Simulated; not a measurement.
CoO: magnetic orders

The reference is CoO in the zinc blende structure (space group F-43m, No. 216; a = 4.565 Å; ferromagnetic; a cell from a computed database, its experimental status unchecked).

Each order is relaxed in cell and atoms; arrows give the starting signs on the magnetic atoms, and q is in reciprocal vectors of the primitive cell.

Level of theory: PBEsol+U (U_eff on d states: Co 3.32 eV) (PAW; 420 eV plane waves; no spin-orbit coupling).

Notes on the quantities. energy relative to the base: σ→0; to 0.01 eV only: unlike meshes or grids.

| variant | energy relative to the base | band gap | volume per atom |
|---|---|---|---|
| base | 0.00 eV/atom | 0.29 eV | 11.89 Å³ |
| non-magnetic | +0.86 eV/atom | zero | 9.95 Å³ |
| ↑↓ start, q = (0, 1/2, 1/2), 4 atoms | -60 meV/atom | 0.86 eV | 11.61 Å³ |
| ↑↓ start, q = (0, 0, 1/2), 4 atoms | -53 meV/atom | 0.85 eV | 11.63 Å³ |

The magnetic state is the one reached from the starting moments; the real material's order can differ, and small cells can't hold many antiferromagnetic ones. The base started in R3m and relaxed to F-43m at this level. Spin-polarised in the final run: base, ↑↓ start, q = (0, 1/2, 1/2), 4 atoms and ↑↓ start, q = (0, 0, 1/2), 4 atoms; the other runs are not. Whether a small gap is open or closed can change with the level of theory.
